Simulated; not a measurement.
Base system: CdTe in the zinc blende structure (space group F-43m, No. 216; a = 6.489 Å).

Perturbation: every Cd is replaced by Cu; the structure is relaxed again.

Levels (PAW): PBEsol (420 eV, no SOC); r2SCAN (500 eV, no spin-orbit coupling).

The geometry is relaxed with PBEsol.

| Quantity | Value |
|---|---|
| PBEsol pressure | 0.0 GPa |

Question: What does r2SCAN give at this geometry for the pressure?

Answer: The pressure goes from zero to 1.9 GPa.

Single points use the geometry relaxed with PBEsol. Their cutoffs differ, which shifts pressures a little. No phonon test of stability was made. As relaxed here, CuTe is a hypothetical phase, not in the database extracts checked. All final runs are without spin polarisation. An odd electron count without spin: CuTe.
